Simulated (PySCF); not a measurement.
PySCF 2.14.0, MP2 (frozen core)/cc-pvdz: C(#Cc1ccco1)c1ccco1, 18 atoms. The geometry is a generated start, not checked to be a minimum at this level.

| Item | Result |
|---|---|
| task | mp2 |
| basis | cc-pvdz |
| two-electron scheme | exact four-centre integrals |
| frozen core | true |
| mf.init_guess | minao (default) |
| mf.DIIS | CDIIS (default) |
| mf.diis_space | 8 (default) |
| mf.conv_tol | 1e-09 (default) |
| basis functions (reference run) | 198 |

On 4 threads, 1 BLAS thread. Build: conda-forge: OpenMP (GNU), OpenBLAS with its own threads, libcint, Libxc. One run each, on a shared machine, so no times are given.

Values of mol.max_memory tried: 8000 MB, 4000 MB, 2000 MB, 1000 MB, 500 MB, 300 MB, 200 MB.

Problem. Which of these memory settings still run, and by which path?

Solution. It runs down to 200 MB, the lowest tried, with the same result. At 8000 MB: SCF integrals in memory, transformation in memory. From 2000 MB down: SCF integrals in memory, transformation through a file. From 1000 MB down: direct SCF, transformation through a file.

| mol.max_memory | path | peak memory |
|---|---|---|
| 8000 MB | SCF integrals in memory, transformation in memory | 2.4 GiB |
| 4000 MB | SCF integrals in memory, transformation in memory | 2.4 GiB |
| 2000 MB | SCF integrals in memory, transformation through a file | 3.2 GiB |
| 1000 MB | direct SCF, transformation through a file | 1.7 GiB |
| 500 MB | direct SCF, transformation through a file | 1.7 GiB |
| 300 MB | direct SCF, transformation through a file | 1.7 GiB |
| 200 MB | direct SCF, transformation through a file | 1.7 GiB |

Peak memory is the kernel's count for the largest process, libraries included and scratch files not. The peak passes the setting at 2000 MB, 1000 MB, 500 MB, 300 MB, 200 MB: it is no hard cap. MP2's transformation through a file may take 2000 MB even at lower settings.
